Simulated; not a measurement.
## Alloy series in BaTiO3

Take BaTiO3 (space group P4mm, No. 99; a = 3.972 Å, c = 4.113 Å) as the base.

The other end (x = 1) is BaCaO3 (space group P4mm, No. 99; ferromagnetic; a hypothetical phase, not in the database extracts checked): 17.83 Å³/atom, gap zero; this end may not be an ambient phase.

Ca replaces a fraction x of Ti; each row is one arrangement (x, atoms in the cell, starting space group), fully relaxed. In arrangement A, Ca and Ti layers alternate along c. In arrangement B, Ca and Ti alternate within the layers and form columns along c, the polar axis. The Amm2 start has the same columns, but across the polar axis. Arrangement A and the Amm2 start relaxed to non-polar P4/mmm; arrangement B stayed P4mm.

No oxygen vacancies make up for Ca2+ on Ti4+ sites, so each Ca leaves two holes, and the moments sit mainly on oxygen. In real samples, oxygen vacancies would be expected to compensate such Ca.

Method: r2SCAN, no spin-orbit coupling.

Notes on the quantities. mixing energy: to 0.01 eV only: unlike meshes or grids; against an end that may be hypothetical; deviation of the volume from the linear: Vegard-type) interpolation.

```json
[
 {"case": "base", "largest site moment": "0.00 μB", "mixing energy": "–", "deviation of the volume from the linear": "–"},
 {"case": "x(Ca) = 0.5, 10 atoms, P4mm (arrangement B)", "largest site moment": "0.46 μB", "mixing energy": "-0.06 eV/atom", "deviation of the volume from the linear": "-0.9 %"},
 {"case": "x(Ca) = 0.5, 10 atoms, Amm2", "largest site moment": "0.46 μB", "mixing energy": "-0.05 eV/atom", "deviation of the volume from the linear": "-3.3 %"},
 {"case": "x(Ca) = 0.5, 10 atoms, P4mm (arrangement A)", "largest site moment": "0.57 μB", "mixing energy": "+0.01 eV/atom", "deviation of the volume from the linear": "-4.1 %"}
]
```

The magnetic state is the one reached from the starting moments; the real material's order can differ, and small cells can't hold many antiferromagnetic ones. These are small ordered cells, not random alloys; other orderings at the same x differ. No phonon test of stability was made. No Hubbard U is applied, and correlation can decide whether such a compound is a metal. Spin-polarised in the final run: Ba2CaTiO6 and BaCaO3; the other runs are not.
